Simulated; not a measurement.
A structure of InS on InS on InS (facing S atop S, which symmetry holds and which is mostly a maximum against sliding; InS a predicted or substrate-bound sheet, here free) off equilibrium:

```xyz
12
Lattice="3.8734 0.0000 0.0000 -1.9367 3.3545 0.0000 0.0000 0.0000 39.8000" Properties=species:S:1:pos:R:3 pbc="T T T"
S      1.9367     1.1182     9.0000
In     0.0000     2.2363    10.1900
In     0.0000     2.2363    13.0100
S      1.9367     1.1182    14.2000
S      1.9367     1.1182    17.3000
In     0.0000     0.0000    18.4900
In     0.0000     0.0000    21.3100
S      1.9367     1.1182    22.5000
S      1.9367     1.1182    25.6000
In     0.0000     2.2363    26.7900
In     0.0000     2.2363    29.6100
S      1.9367     1.1182    30.8000
```

All values below come from PBE+D3(BJ) (plane waves to 420 eV, PAW). Scalar-relativistic, without spin–orbit coupling. Its k-point mesh 9×9×1, Fermi–Dirac width 0.01 eV. A dipole correction is on.

Question: What forces act on the atoms (eV/Å, in the order given)?

Answer: 
```csv
atom,Fx,Fy,Fz
S1,0.000,0.000,-0.026
In2,0.000,0.000,0.126
In3,0.000,0.000,-0.213
S4,0.000,0.000,-0.299
S5,0.000,0.000,0.305
In6,0.000,0.000,0.205
In7,0.000,0.000,-0.204
S8,0.000,0.000,-0.306
S9,0.000,0.000,0.299
In10,0.000,0.000,0.213
In11,0.000,0.000,-0.126
S12,0.000,0.000,0.026
```
